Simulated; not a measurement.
**SnS: pressure series**

Consider SnS in the GeS type structure (space group Pnma, No. 62).

```
SnS
1.0
   11.15496     0.00000     0.00000
    0.00000     3.99977     0.00000
    0.00000     0.00000     4.26144
Sn S
4 4
Direct
  0.61841   0.75000   0.61182
  0.88159   0.25000   0.11182
  0.38159   0.25000   0.38818
  0.11841   0.75000   0.88818
  0.35287   0.75000   0.97527
  0.14713   0.25000   0.47527
  0.64713   0.25000   0.02473
  0.85287   0.75000   0.52473
```

Cell and atoms are relaxed at each pressure.

The values are results of DFT with PBE-D3(BJ), PAW potentials and a 420 eV plane-wave cutoff, no SOC, not measurements.

Notes on the quantities. enthalpy: H = E + PV relative to the base's energy.

```json
[
 {"change": "base", "band gap": "0.70 eV", "shortest interatomic distance": "2.642 Å", "enthalpy": "–", "density": "5.27 g/cm³"},
 {"change": "pressure −2 GPa", "band gap": "1.39 eV", "shortest interatomic distance": "2.658 Å", "enthalpy": "-0.31 eV/atom", "density": "4.34 g/cm³"},
 {"change": "pressure −1 GPa", "band gap": "0.81 eV", "shortest interatomic distance": "2.650 Å", "enthalpy": "-0.15 eV/atom", "density": "5.10 g/cm³"},
 {"change": "pressure 2.1 GPa", "band gap": "0.45 eV", "shortest interatomic distance": "2.624 Å", "enthalpy": "+0.30 eV/atom", "density": "5.53 g/cm³"},
 {"change": "pressure 4.5 GPa", "band gap": "0.13 eV", "shortest interatomic distance": "2.604 Å", "enthalpy": "+0.63 eV/atom", "density": "5.78 g/cm³"},
 {"change": "pressure 9 GPa", "band gap": "zero", "shortest interatomic distance": "2.571 Å", "enthalpy": "+1.22 eV/atom", "density": "6.16 g/cm³"},
 {"change": "pressure 15 GPa", "band gap": "zero", "shortest interatomic distance": "2.545 Å", "enthalpy": "+1.96 eV/atom", "density": "6.55 g/cm³"},
 {"change": "pressure 22.5 GPa", "band gap": "zero", "shortest interatomic distance": "2.516 Å", "enthalpy": "+2.83 eV/atom", "density": "6.93 g/cm³"},
 {"change": "pressure 30 GPa", "band gap": "zero", "shortest interatomic distance": "2.489 Å", "enthalpy": "+3.65 eV/atom", "density": "7.27 g/cm³"}
]
```

The mesh was chosen for an insulator and is coarse for the gapless case. Load acts through the strain it causes; cell and atoms are relaxed under it. Whether these cells are dynamically stable was not tested. No other phases were tried under pressure. All final runs are without spin polarisation. Along this pressure series the structure jumps between pressure 9 GPa and pressure 15 GPa; cells beyond that are another form of it. The D3 term's C6 switches between coordination references near this geometry, which can add small steps to energies. The zero or small gap of SnS under pressure 4.5 GPa, SnS under pressure 9 GPa, SnS under pressure 15 GPa and SnS under pressure 22.5 GPa can change with the level of theory.
